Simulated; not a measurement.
The reference is Sr$_{3}$SbN in the anti-perovskite structure (space group Pm-3m, No. 221; a = 5.207 Å; a cell from a computed database, its experimental status unchecked).

(Cell as relaxed with PBE.)

Levels (PAW, earlier PAW set): PBE (420 eV, no spin-orbit coupling); r2SCAN (500 eV, spin-orbit coupling left out).

Each level relaxes its own structure.

```json
[
 {"quantity": "volume per atom", "PBE": "28.24 Å³", "r2SCAN": "27.90 Å³"},
 {"quantity": "lattice parameter a", "PBE": "5.207 Å", "r2SCAN": "5.186 Å"},
 {"quantity": "band gap", "PBE": "0.29 eV", "r2SCAN": "0.57 eV"},
 {"quantity": "gap character", "PBE": "direct at Γ", "r2SCAN": "direct at Γ"},
 {"quantity": "electron mass (degenerate bands, along [100])", "PBE": "0.11, 0.69 mₑ", "r2SCAN": "0.14, 0.68 mₑ"},
 {"quantity": "hole mass (degenerate bands, along [100])", "PBE": "0.100, 0.44, 0.44 mₑ", "r2SCAN": "0.15, 0.50, 0.50 mₑ"}
]
```

PBE's volume per atom lies 0.34 Å³ above r2SCAN's (1.2 %); PBE's lattice parameter a lies 0.021 Å above r2SCAN's (0.4 %); PBE's band gap lies 0.28 eV below r2SCAN's; the two agree on the gap character. Neither level is exact; r2SCAN is the comparison here, not a measurement.

With Sb present, leaving out spin-orbit coupling can change the band edges. Effective masses come from finite differences of ±0.01 Å⁻¹. Whether these cells are dynamically stable was not tested. The zero or small gap of Sr3SbN can change with the level of theory.
